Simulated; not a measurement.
Carrier doping in AlN

The reference is AlN in the zinc blende structure (space group F-43m, No. 216; a = 4.403 Å).

Carriers are added at fixed cell with a uniform background; the Fermi–Dirac width is that of 300 K.

The values are results of PBE (plane waves to 420 eV, PAW, without spin-orbit coupling), not measurements.

Notes on the quantities. Fermi level from band edge: Fermi level relative to the doped band's edge (positive inside the band; to 0.05 eV).

| change | Fermi level from band edge | gap between the host's bands |
|---|---|---|
| undoped | – | 3.31 eV |
| electrons 7.0×10^20 cm⁻³ | +0.35 eV | 3.30 eV |
| electrons 2.0×10^21 cm⁻³ | +0.65 eV | 3.29 eV |
| electrons 5.0×10^21 cm⁻³ | +1.10 eV | 3.25 eV |
| electrons 2.0×10^22 cm⁻³ | +2.20 eV | 3.11 eV |
| holes 7.0×10^20 cm⁻³ | 0.00 eV | 3.34 eV |
| holes 2.0×10^21 cm⁻³ | +0.05 eV | 3.39 eV |
| holes 5.0×10^21 cm⁻³ | +0.15 eV | 3.51 eV |
| holes 2.0×10^22 cm⁻³ | +0.40 eV | 4.12 eV |

Charged cell with a jellium background: band edges are those of the host's band count, energies are not comparable with the neutral cell, and many-body gap narrowing is missing. All runs are without spin polarisation, though many holes in the flat N 2p bands may favour a magnetic state. Stability against distortions was not tested. This is not the structure that AlN has at room temperature and ambient pressure.

The program is a quantum-chemistry and plane-wave code.
